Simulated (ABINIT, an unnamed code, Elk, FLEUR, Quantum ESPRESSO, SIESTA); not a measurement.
**One structure in several programs: KF (P1, 2 atoms in the cell)**

Self-consistent single point, at a second geometry (atoms moved at random). First geometry:

```
KF
1.0
    0.00000     2.65442     2.65442
    2.65442     0.00000     2.65442
    2.65442     2.65442     0.00000
K F
1 1
Direct
  0.00000   0.00000   0.00000
  0.50000   0.50000   0.50000
```

Second geometry:
```yaml
crystal:
  lattice:
    - [0.00000, 2.65442, 2.65442]
    - [2.65442, 0.00000, 2.65442]
    - [2.65442, 2.65442, 0.00000]
  atoms:
    - { symbol: K, position: [0.00370, 0.99605, 0.00406] }
    - { symbol: F, position: [0.49630, 0.50395, 0.49594] }
```

Shared settings, as the unnamed code writes them: kpoints.mp_grid.grid = 9 9 9; scf.occupations.method = fermi_dirac; scf.occupations.width = 0.0015 Ry. Potentials and cutoffs stand in the table.

```csv
code,model,ΔF from the first geometry (meV/atom),pressure (GPa),largest force (eV/Å),gap on the mesh (eV),cutoff
SIESTA,"GGA PBE, numerical atomic orbitals DZP, PseudoDojo PBE standard norm-conserving potentials (rewritten from UPF to PSML)",0.9,-0.58,0.093,5.619,grid 350 Ry
FLEUR,"PBE, all-electron FLAPW (FLEUR), scalar-relativistic valence",0.8,–,0.072,6.443,Kmax 3.8 1/bohr
Elk,"PBE, all-electron FP-LAPW, Elk's shipped species files, APW+lo basis with extra local orbitals",0.6,–,–,6.358,rgkmax 8
unnamed code,"PBE, PAW files",0.7,1.97,0.073,6.287,30.9 Ry
ABINIT,"PBE, PAW (JTH v2.0 PBE PAW)",0.8,2.14,0.078,6.276,48 Ry
Quantum ESPRESSO,"PBE, PseudoDojo standard norm-conserving (PBE) pseudopotentials",0.7,2.05,0.072,6.304,85 Ry
```

A dash marks a value that a program does not give, or that is left out as unsure.

Gaps are read on the mesh.

The spread over the programs that give each value: ΔF from the first geometry within 0.3 meV/atom; pressure within 2.72 GPa; largest force within 0.021 eV/Å; gap on the mesh within 0.824 eV.

SIESTA uses small atom-centred bases, whose incompleteness enters pressures, forces and empty levels differently from a plane-wave cutoff. FLEUR and Elk treat all electrons, but the usual bases taken here (sphere radii, linearisation, local orbitals, empty states) were not tested for convergence, so the values are no reference for the others. The unnamed code's pressure is given at a fixed set of plane waves, as the other plane-wave codes print theirs; with its correction for the finite basis it is 2.14 GPa. In the pressure, SIESTA (by 2.62) lies more than 1 GPa from the median of the plane-wave programs. In the gap, SIESTA (by 0.668) and FLEUR (by 0.156) lie more than 0.12 eV from the median of the plane-wave programs.

The starting cell comes from a database of computed structures (which also holds hypothetical and non-ambient phases and stackings), without a prior relaxation at this level. For this run, on top of that: atoms moved at random.

Left out of this page: GPAW and CP2K (unsound by tests on forces, stress, charge or solver warnings).

Keys are those of the unnamed code.
